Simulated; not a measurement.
Take SrTe in the rock salt structure (space group Fm-3m, No. 225; a = 6.6067 Å) as the base. Axes: x, y, z lie along the cube axes.

It is then changed as follows: tensor shear ε_yz = +0.46 % (engineering shear γ = 0.0092); the atoms relax in the strained cell.

Levels (PAW): PBEsol (420 eV, no spin-orbit coupling); PBEsol+SOC (420 eV, noncollinear with spin-orbit coupling).

The geometry is relaxed with PBEsol.

| Property | Value |
|---|---|
| PBEsol valence-band top at Γ | 0.00, -0.02, -0.04 eV |
| PBEsol band gap | 1.55 eV |
| PBEsol width of the top valence band | 1.61 eV |
| PBEsol smallest direct gap | 2.30 eV |

With PBEsol+SOC at the same geometry, the valence-band top at Γ (three highest Kramers pairs, from the VBM) becomes 0.00, -0.03, -0.91 eV (PBEsol: 0.00, -0.02, -0.04 eV); the band gap shrinks by 0.28 eV to 1.27 eV; the width of the top valence band grows by 0.10 eV, from 1.61 eV to 1.71 eV; the smallest direct gap decreases by 0.22 eV (2.30 eV → 2.08 eV).

Single points use the geometry relaxed with PBEsol. The spin-orbit shifts are approximate. Spin-orbit coupling, missing from the scalar runs, can matter with Te. Whether these cells are dynamically stable was not tested.
